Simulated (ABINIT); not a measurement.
# Predicting one run from its neighbours: the energy against the mesh, CdTe (R3m, 2 atoms in the cell)

```
CdTe
1.0
    0.00000     3.24972     3.24972
    3.24972     0.00000     3.24972
    3.24972     3.24972     0.00000
Cd Te
1 1
Direct
  0.00444   0.00444   0.00444
  0.25000   0.25000   0.25000
```

Method: PBE, PAW (JTH v2.0 PBE PAW) (plane waves; ABINIT).

Base settings: pseudos = [Cd.GGA_PBE-JTH.xml, Te.GGA_PBE-JTH.xml]; ecut = 544 eV; pawecutdg = 1088 eV; pawxcdev = 0; ixc = 11; occopt = 3; tsmear = 0.05 eV; ngkpt = 3 3 3; nshiftk = 1; shiftk = 0 0 0.

The last step of the ladder, which sets the zero, is ngkpt = 14 14 14.

The starting cell has typed, rounded lattice constants, without a prior relaxation at this level. Its lattice was rescaled by up to half a per cent. One atom was moved a little off its site on purpose.

In a gapped crystal the sum over the mesh converges exponentially with the size of the supercell that the mesh stands for: ln(ΔF) = a + b·N.

| ngkpt | divisions along the first axis | F less the last step's (meV/atom) | ln of it |
|---|---|---|---|
| 4 4 4 | 4 | 31.36 | 3.446 |
| 5 5 5 | 5 | ? | ? |
| 6 6 6 | 6 | 3.14 | 1.144 |
| 7 7 7 | 7 | 1.18 | 0.166 |
| 8 8 8 | 8 | 0.49 | -0.713 |

Question: Fit the line to the 4 rows given and predict the withheld one.

Answer: Means: x̄ = 6.2500, ȳ = 1.0108. Σ(x − x̄)(y − ȳ) = -9.163 and Σ(x − x̄)² = 8.750, so b = -1.047 and a = ȳ − b·x̄ = 7.5545; each further division cuts the miss by a factor of 2.8. The largest residual of the fitted rows is 0.13. At x = 5 the line gives 2.320, that is 10.2 meV/atom. The run gave 9.29 meV/atom, a miss of 0.91 meV/atom (10 %). The table is a window of a longer ladder. The rows were chosen because the form fits them, the withheld one included, so this shows the method and is no test of the form.

Left out of this page: 5 runs of the series outside the window shown, repeating another row's setting, or not comparable.
